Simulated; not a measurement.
Results of G0W0@PBE (hard PAW, contour deformation) for fluorite PbF₂ (high-temperature phase).

The cell has the measured lattice parameters. Conventional cell: a = 5.9400 Å, b = 5.9400 Å, c = 5.9400 Å, α = 90.00°, β = 90.00°, γ = 90.00°.

The quasiparticle gap at Γ at a fixed k mesh 2×2×2:

| response cutoff | value (eV) |
|---|---|
| 250 eV, 864 empty bands | 10.959 |
| 300 eV, 1136 empty bands | 11.020 |
| 400 eV, 1749 empty bands | 11.100 |
| 500 eV, 2444 empty bands | 11.150 |

**Question.** Taking the value to converge with the response cutoff E as E^(−3/2), extrapolate from the last two rows.

**Answer.** With y = y∞ + c/w and weights w = 8000 and 11180 for the last two rows, y∞ = (w2 y2 − w1 y1)/(w2 − w1) = (11180 × 11.150 − 8000 × 11.100)/3180 = 11.276 eV, which lies 0.126 beyond the last row. Successive pairs of rows give 11.214, 11.248, 11.276. The limit also hangs on the law assumed, so its last digits aren't firm.

The other settings are not extrapolated, so this is the limit in one setting alone.

The smallest gap on this mesh is 6.69 eV at the 500 eV response cutoff, away from Γ.

Spin–orbit coupling is not included; with these elements it can move the gap by several tenths of an eV or more.

Note: filled d or f shells below the valence bands can shift G0W0 gaps through exchange with them, which wasn't tested here.
